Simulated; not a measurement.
BaO2 (I4/mmm), PBEsol, rigid bands: N_c = 1.40e19 cm⁻³ at 300 K and an electron conductivity mass of 1.56 mₑ along z (a = (-1.89, 1.89, 3.38) Å; b = (1.89, -1.89, 3.38) Å; c = (1.89, 1.89, -3.38) Å).

Task: For 1e17 electrons per cm³ at 300 K, place the Fermi level, estimate the Seebeck coefficient of a parabolic band with constant τ, and give mobility and conductivity for τ = 50 fs.

Result: The level lies k_BT ln(N_c/n) = 0.128 eV below the conduction-band minimum. S ≈ −(k_B/e)[ln(N_c/n) + 5/2] = -641 μV/K, against -638 μV/K from the full bands (mean over directions). μ = eτ/m = 56.4 cm²/(V·s) and σ = neμ = 0.903 S/cm. τ is assumed, not computed.

Band transport and this doping are assumed; polarons and phonon drag are left out. Spin-orbit coupling is left out.

Formula and space group known from diffraction (Crystallography Open Database), not checked to be the room-temperature form: BaO2 (I4/mmm).
